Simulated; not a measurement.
Take Sb2Te3 in the Bi2Te3 type structure (space group R-3m, No. 166; a = 4.211 Å, c = 29.191 Å (hexagonal axes)) as the base.

Now apply this change: every lattice vector is stretched by 3.67 %; the atoms relax in the strained cell.

Levels (PAW, earlier PAW set): PBEsol-D3(BJ) (420 eV, no spin-orbit coupling); r2SCAN (500 eV, without spin-orbit coupling); HSE06 (420 eV, no spin-orbit coupling).

One geometry, relaxed with PBEsol-D3(BJ), under each level:

```json
[
 {"level": "PBEsol-D3(BJ)", "band gap": "zero"},
 {"level": "r2SCAN", "band gap": "[?]"},
 {"level": "HSE06", "band gap": "0.29 eV"}
]
```

Give the withheld r2SCAN results.


- r2SCAN, band gap: 0.16 eV

Single points use the geometry relaxed with PBEsol-D3(BJ). The hybrid gap comes from the SCF mesh plus the semilocal run's edge points and a few special points and is an upper bound. With Sb and Te present, leaving out spin-orbit coupling can change the band edges. No phonon test of stability was made. The final runs are not spin-polarised. Gaps under 0.05 eV, about the width of the smearing, are given as zero. A zero or small gap of Sb2Te3 can be the functional's error rather than a property of the material.
